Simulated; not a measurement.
**(B,Al)N: AlBN$_{2}$**

A 32-atom cell of (B,Al)N started in the wurtzite structure, site fractions B 0.500, Al 0.500, short-range order -0.17 in the first shell of the mixed sites (0 is random, a negative value favours unlike neighbours), space group P1 at the end.

Levels used, each named beside its values: PBE (plane waves to 420 eV, PAW); HSE06 (plane waves to 420 eV, PAW). Geometries and values that name no level are of the first. No spin–orbit coupling; PBE gaps are too small against experiment. Its k-point mesh 4×4×2, Fermi–Dirac width 0.01 eV. HSE06 ran on meshes of its own (3×3×2); its edges and gaps are taken over the mesh and over extra points off it, mostly where PBE has its edges.

* **volume per atom**: 9.18 Å³
* **Al–N bonds**: 1.906 Å on average, from 1.799 to 2.196 (32)
* **B–N bonds**: 1.491 Å on average, from 1.418 to 1.611 (24)
* **check of the structure type**: not passed: over a tenth of the atoms count other neighbours than the ideal type within 1.2 times their shortest bond (scaled by covalent radii), so no mixing enthalpy is given
* **PBE gap over the mesh and listed points off it**: 3.27 eV
* **HSE06 gap (3×3×2 mesh)**: 4.54 eV

```yaml
crystal:
  lattice:
    - [6.22321, -0.18979, -0.01758]
    - [-3.27368, 5.25827, 0.00132]
    - [-0.02821, -0.01256, 9.15252]
  atoms:
    - { symbol: Al, position: [0.15205, 0.32682, 0.98786] }
    - { symbol: B, position: [0.16540, 0.40482, 0.50696] }
    - { symbol: Al, position: [0.18710, 0.82162, 0.98450] }
    - { symbol: B, position: [0.09645, 0.85514, 0.52971] }
    - { symbol: B, position: [0.61485, 0.36477, 0.00970] }
    - { symbol: Al, position: [0.68178, 0.31622, 0.50255] }
    - { symbol: Al, position: [0.68696, 0.83918, 0.99390] }
    - { symbol: Al, position: [0.65810, 0.83501, 0.49371] }
    - { symbol: Al, position: [0.33019, 0.14037, 0.26023] }
    - { symbol: Al, position: [0.32081, 0.18108, 0.72876] }
    - { symbol: B, position: [0.25319, 0.61273, 0.26433] }
    - { symbol: B, position: [0.38760, 0.65737, 0.74771] }
    - { symbol: B, position: [0.92017, 0.15253, 0.26774] }
    - { symbol: B, position: [0.73264, 0.13459, 0.76832] }
    - { symbol: Al, position: [0.85004, 0.66944, 0.24828] }
    - { symbol: B, position: [0.86370, 0.60814, 0.76904] }
    - { symbol: N, position: [0.15909, 0.35481, 0.19449] }
    - { symbol: N, position: [0.23342, 0.41093, 0.66350] }
    - { symbol: N, position: [0.19563, 0.79281, 0.19134] }
    - { symbol: N, position: [0.07472, 0.82763, 0.69062] }
    - { symbol: N, position: [0.63346, 0.35567, 0.16545] }
    - { symbol: N, position: [0.70116, 0.34195, 0.70479] }
    - { symbol: N, position: [0.76723, 0.90245, 0.19467] }
    - { symbol: N, position: [0.59960, 0.88965, 0.68474] }
    - { symbol: N, position: [0.32255, 0.09245, 0.46416] }
    - { symbol: N, position: [0.34864, 0.18157, 0.93975] }
    - { symbol: N, position: [0.32717, 0.62332, 0.41570] }
    - { symbol: N, position: [0.34862, 0.66029, 0.91298] }
    - { symbol: N, position: [0.89356, 0.19384, 0.43073] }
    - { symbol: N, position: [0.83161, 0.15645, 0.91134] }
    - { symbol: N, position: [0.84386, 0.67229, 0.45139] }
    - { symbol: N, position: [0.81864, 0.62405, 0.92906] }
```
